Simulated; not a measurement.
BeTe/ZnS zinc blende (001) superlattice Be7Zn5S6Te6 on Si, with like interfaces, space group P-4m2.

```
CELL_PARAMETERS angstrom
      3.86904     0.00000     0.00000
      0.00000     3.86904     0.00000
      0.00000     0.00000    33.13677
ATOMIC_POSITIONS crystal
  Be 0.00000 0.00000 0.99438
  Te 0.50000 0.00000 0.03856
  Be 0.50000 0.50000 0.08216
  Te 0.00000 0.50000 0.12595
  Be 0.00000 0.00000 0.16973
  Te 0.50000 0.00000 0.21350
  Be 0.50000 0.50000 0.25727
  Te 0.00000 0.50000 0.30104
  Be 0.00000 0.00000 0.34481
  Te 0.50000 0.00000 0.38858
  Be 0.50000 0.50000 0.43238
  Te 0.00000 0.50000 0.47597
  Be 0.00000 0.00000 0.52016
  S  0.50000 0.00000 0.55269
  Zn 0.50000 0.50000 0.59404
  S  0.00000 0.50000 0.63482
  Zn 0.00000 0.00000 0.67564
  S  0.50000 0.00000 0.71645
  Zn 0.50000 0.50000 0.75727
  S  0.00000 0.50000 0.79808
  Zn 0.00000 0.00000 0.83890
  S  0.50000 0.00000 0.87971
  Zn 0.50000 0.50000 0.92049
  S  0.00000 0.50000 0.96184
```

Computed with PBE (plane waves to 420 eV, PAW). No spin–orbit coupling; with elements this heavy it can move edges by tenths of an eV. Its k-point mesh 6×6×1, Fermi–Dirac width 0.01 eV.

Q: List the levels next to the gap at Γ of this cell's own (folded) zone, from the top of the valence band (the table ends after a fixed count of bands, which can cut a degenerate set).

A: 
```tsv
band	E − E_v (eV)
v4	-0.419
v3	-0.419
v2	0.000
v1	0.000
c1	1.419
c2	2.005
c3	2.026
c4	2.315
```
